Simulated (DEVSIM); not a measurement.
Structure: abrupt In0.49Ga0.51P p-n junction, at 300 K.

```csv
layer (left to right),material,thickness (μm),Nd (cm⁻³),Na (cm⁻³),τn (s),τp (s)
1,In0.49Ga0.51P,46.0,-,5.5e16,3e-9,3e-9
2,In0.49Ga0.51P,110,9.1e16,-,3e-9,3e-9
```

Left contact: ohmic. Right contact: ohmic. Voltage is applied to the left contact. Recombination: SRH at mid-gap, radiative, Auger. Mobility is constant in doping.

This is a model device: material constants are rounded textbook-type values typed into the input, and sizes, dopings and lifetimes were drawn at random. Values at 300 K.

```
parameter      In0.49Ga0.51P
-------------  -------------
gap (eV)                1.89
affinity (eV)              4
permittivity            11.8
Nc (cm⁻³)               9e17
Nv (cm⁻³)             1.3e19
μn (cm²/Vs)             1500
μp (cm²/Vs)               80
B (cm³/s)              1e-10
Cn (cm⁶/s)             3e-30
Cp (cm⁶/s)             3e-30
```

Simulated with DEVSIM: 1D drift-diffusion, Boltzmann statistics, complete ionisation; no tunnelling, impact ionisation, image-force lowering or self-heating.

The minority lifetime in layer 1 was swept, all else fixed.

```
minority lifetime in layer 1 (s)  dark forward voltage at 1 A/cm² (V)  dark forward voltage at 100 A/cm² (V)
--------------------------------  -----------------------------------  -------------------------------------
9e-11                                                           1.450                                  2.265
3e-10                                                           1.469                                  2.269
9e-10                                                           1.484                                  2.263
3e-9                                                            1.498                                  2.232
9e-9                                                            1.511                                  2.156
3e-8                                                            1.522                                  2.045
9e-8                                                              ___                                    ___
```

What belongs in the gaps?


- 9e-8, dark forward voltage at 1 A/cm² (V): 1.529
- 9e-8, dark forward voltage at 100 A/cm² (V): 1.970
